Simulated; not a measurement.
Consider a periodic stack without vacuum, tetragonal PbTiO3 (0 0 1) on zinc-blende GaP (0 0 1) (film strained to the substrate, started from cuts of the bulks and a machine-learned relaxation; slabs Ga5P6 and Pb3Ti3O9, which can lie off the formulas): substrate slab Ga5P6, film Pb3Ti3O9, surface cells [[1, 0], [1, 1]] and [[0, 1], [-1, 0]], film strained by +1.4 and +1.4 %, outermost planes P/P and Pb/O as cut, which need not be the usual terminations and can put a slab off its formula. Its start:

```xyz
26
Lattice="3.8942 0.0000 0.0722 0.0000 3.8942 -0.0175 1.5436 1.4833 29.3744" Properties=species:S:1:pos:R:3 pbc="T T T"
Ga     4.2836     3.9181     4.6821
Ga     2.6741     1.9806     1.8208
Ga     4.1111     3.9189    10.1757
Ga     2.2322     1.9640     7.3985
Ga     2.1197     1.9577    12.8969
P      4.4893     1.9680     3.3256
P      1.6371     3.9266     0.9837
P      4.1505     1.9656     8.8088
P      2.3104     3.9070     6.0166
P      4.0428     2.2093    14.2765
P      2.1400     3.9259    11.4990
Pb     4.0499     4.2896    16.1969
Ti     2.0549     1.3587    19.1706
O      2.0839     1.2869    17.3878
O      2.0501     3.3058    19.5901
O      3.9985     1.3600    19.6040
Pb     3.9710     3.3177    21.1996
Ti     2.0091     1.3917    23.5841
O      2.0344     1.3799    21.8146
O      2.0333     3.3465    23.9865
O      3.9661     1.4022    24.0314
Pb     3.8750     3.3364    25.6549
Ti     1.7814     1.3506    28.0137
O      2.0171     1.4357    26.2446
O      1.6293     3.4442    28.1497
O      3.6679     1.5141    28.7755
```

The start was prepared with a machine-learned potential, and the result is one local minimum, with the in-plane cell held and forces under 0.04 eV/Å; the film can end far from its bulk form.

These are PBE (plane waves to 420 eV, PAW) values and carry that method's errors. Scalar-relativistic, without spin–orbit coupling; the runs are not spin-polarised. Its k-point mesh 6×6×1, Fermi–Dirac width 0.05 eV.

**Question.** Predict the relaxed interface.

**Answer.** interface area: 15.2 Å²
period: 29.63 Å
heights between the nearest atoms of the two slabs at the two interfaces: 2.16 and 1.60 Å
P–Ti contacts across the interfaces within 1.22 times the sum of covalent radii: 2, mean 3.00 Å
P–Pb contacts across the interfaces within 1.22 times the sum of covalent radii: 2, mean 2.91 Å
O–P contacts across the interfaces within 1.22 times the sum of covalent radii: 1, mean 1.64 Å
two interfaces: unlike, so that offsets are their mean
